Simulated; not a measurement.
## Cohesive energy of NiAs-type NiAs at several levels of theory

No measured value is used here.

```csv
level (code),value (eV/atom),cell (Å³/atom)
LDA,…,13.49
PBE,4.14,14.52
r²SCAN-D4,4.23,13.94
r²SCANh,3.68,13.89
```

Question: Some entries are withheld; supply them.

Answer: 
- LDA, value (eV/atom): 5.39

Free atoms are spin-polarised, in the lowest state found; at levels without +SOC their spin–orbit coupling is left out.  r²SCANh: the run has no spin polarisation, so it can have missed a magnetic state. r²SCANh: the free atom's electronic state is in doubt. Each level is taken at its own relaxed cell. Cutoffs and k meshes differ between the levels. The program's density-functional and Hartree–Fock values are scalar-relativistic unless marked +SOC, with PAW data made under PBE.
